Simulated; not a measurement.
BeS under load (space group Imm2), PBEsol with spin-orbit coupling, rigid bands. Condition of this run: uniaxial stress along [110] of 1 GPa (compression positive) (the target of the relaxation). Band gap 2.83 eV, N_c = 1.46e19 cm⁻³ and N_v = 2.55e19 cm⁻³ at 300 K, conductivity masses along z (a = (-0.01, 2.41, 2.42) Å; b = (2.41, -0.01, 2.42) Å; c = (2.40, 2.40, 0.00) Å) of 0.309 mₑ (electrons) and 0.763 mₑ (holes). Take k_BT = 0.02585 eV.

**Question.** A film of it is 3 nm thick, with its normal along the direction named. Estimate the confinement energies in an infinite well.

**Answer.** ħ²π²/(2m t²) = 0.376 eV·nm²/(m/mₑ × t²) gives 135 meV for electrons and 54.8 meV for holes, so the gap would widen to about 3.02 eV. Finite barriers and nonparabolic bands lower this, and with several valleys or bands the heaviest mass along the normal sets the lowest level, not this average.

**Question.** What thermal injection velocity √(2k_BT/πm) limits a ballistic channel along the direction named?

**Answer.** 9.68e6 cm/s for electrons and 6.16e6 cm/s for holes, a ratio of √(m_h/m_e) = 1.57, for dilute carriers.

**Question.** Find the intrinsic carrier density and the intrinsic Fermi level.

**Answer.** n_i = √(N_c N_v) exp(−E_g/2k_BT) = 1.93e19 × exp(−54.73) = 3.3e-5 cm⁻³. The level lies (k_BT/2) ln(N_v/N_c) = 7 meV from mid-gap (positive towards the conduction band). Each 0.1 eV added to the gap lowers n_i by a factor of 6.9.

Rigid bands with the computed gap; masses take one relaxation time for all states.
